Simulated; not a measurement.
## Smallest direct gap on the k points sampled of ZnSnO3 (R3c, No. 161, 10 atoms in the cell; start mp-13334) at several levels of theory

No measured value is used here.

```tsv
level (code)	value (eV)
LDA	1.25
PBE	1.33
PBEsol	1.25
dielectric-dependent PBEsol hybrid	3.19
HSE06+SOC	3.05
PBE0	3.76
```

Computed values are for a static lattice. Spin–orbit coupling is included only where a level's name says +SOC; with heavier elements it mostly lowers gaps and can invert bands.  The dielectric-dependent PBEsol hybrid took an exact-exchange fraction of 0.202 (1/ε∞ as computed). Values are at the PBEsol cell. Cutoffs and k meshes differ between the levels. The program's density-functional and Hartree–Fock values are scalar-relativistic unless marked +SOC, with PAW data made under PBE.

A start named mp-… is a Materials Project structure, which need not be a measured phase.

The program is a first-principles code.
